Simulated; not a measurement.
**Ru on the 1x1 (111) surface of fcc Ag, one in a 2x2 cell, started at the site 'hollow Ag-Ag-Ag over Ag at depth 4.7 Å'**

Method: PBE (plane waves to 420 eV, PAW).

Model: 17-atom slab, 7.1 Å thick at the start under the adsorbate (thin: gaps and levels are the slab's own), 6x6x1 mesh, Fermi-Dirac 0.1 eV, dipole correction, 8 atoms held, the rest relaxed; held to the start's symmetry, so lower structures may exist; spin-polarised, no spin-orbit, no U, no dispersion correction. At the end it is bonded to 3 Ag. In PBE it is, or lies within 0.03 eV of, the lowest of the starts that converged.

```json
{
  "adsorption energy against an atom of hcp Ru": "4.35 eV",
  "work_function_of_the_top_face": "3.76 eV",
  "change_of_the_work_function": "-0.68 eV",
  "change_of_the_step_from_the_bottom_to_the_top_vacuum_level_against_the_clean_slab": "-0.63 eV",
  "energy_released_by_relaxation": "0.41 eV",
  "height of the binding atom over the mean of the host atoms within 0.3 Å of the top one": "1.979 Å",
  "magnetic_moment_of_the_cell": "2.54 μB",
  "nearest_host_atoms_of_the_binding_atom": "Ag at 2.67 Å, Ag at 2.67 Å, Ag at 2.67 Å",
  "largest_move_of_a_host_atom": "0.16 Å",
  "cost": "roughly 22 core-minutes"
}
```

A negative adsorption energy means that the adsorbate is more stable on the surface than in its reference.
